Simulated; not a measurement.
Take Si in the diamond structure (space group Fd-3m, No. 227; a = 5.470 Å) as the base. Axes: x, y, z lie along the cube axes.

Computed with PBE, without spin-orbit coupling.

Strains are applied to the cell and any free atomic positions relax.

One change was made to it. Results:

```csv
quantity,base,after
band gap,0.61 eV,0.24 eV
"pressure (mean of the normal stresses, compression positive)",0.00 GPa,2.85 GPa
smallest direct gap,2.55 eV,2.35 eV
```

### Question
What was done to the base?
A) uniaxial strain ε_zz = +3.00 %
B) uniaxial strain ε_zz = −0.50 %
C) uniaxial strain ε_zz = −2.50 %
D) uniaxial strain ε_zz = −1.00 %
E) uniaxial strain ε_zz = −3.00 %

### Answer
E, uniaxial strain ε_zz = −3.00 %. For comparison, the band gap in the other runs: uniaxial strain ε_zz = +3.00 % gives 0.51 eV; uniaxial strain ε_zz = −2.50 % gives 0.30 eV; uniaxial strain ε_zz = −1.00 % gives 0.49 eV; uniaxial strain ε_zz = −0.50 % gives 0.55 eV.

Stability against distortions was not tested. A zero or small gap of Si under uniaxial strain ε_zz = −3.00 % can be the functional's error rather than a property of the material.
